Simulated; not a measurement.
Functionals compared on Cl on the 1x1 (110) surface of bcc Ta, one in a 2x2 cell, started at the site 'hollow Ta-Ta-Ta', in the program (plane waves, PAW). The structure was relaxed with PBE; the other rows are single points on it, each with its references at the same level. Cutoff 420 eV (500 eV for r2SCAN).

Set-up: 17 atoms, 6.8 Å thick at the start under the adsorbate (thin: gaps and levels are the slab's own); mesh 5x5x1; 0.1 eV smearing; dipole correction on; 8 atoms held, the rest relaxed; symmetry of the start imposed; no spin, no spin-orbit, no U, no dispersion correction. At the end it is bonded to 4 Ta. In PBE it is, or lies within 0.03 eV of, the lowest of the starts that converged. These notes are the PBE run's. Adsorption energies are against ½ Cl2(g). A negative adsorption energy means that the adsorbate is more stable on the surface than in its reference.

```json
[
 {"functional": "PBE", "adsorption energy (eV)": "-3.20", "work function of the top face (eV)": "4.33", "change of the work function (eV)": "-0.44", "rough cost of the single point": "–"},
 {"functional": "RPBE", "adsorption energy (eV)": "?", "work function of the top face (eV)": "?", "change of the work function (eV)": "?", "rough cost of the single point": "very roughly 50 core-seconds"},
 {"functional": "r2SCAN", "adsorption energy (eV)": "-3.64", "work function of the top face (eV)": "4.39", "change of the work function (eV)": "-0.49", "rough cost of the single point": "roughly 110 core-seconds"}
]
```

Task: Fill in the missing entries.

Result: 
- RPBE, adsorption energy (eV): -2.97
- RPBE, work function of the top face (eV): 4.21
- RPBE, change of the work function (eV): -0.44

The program is an electronic-structure code.
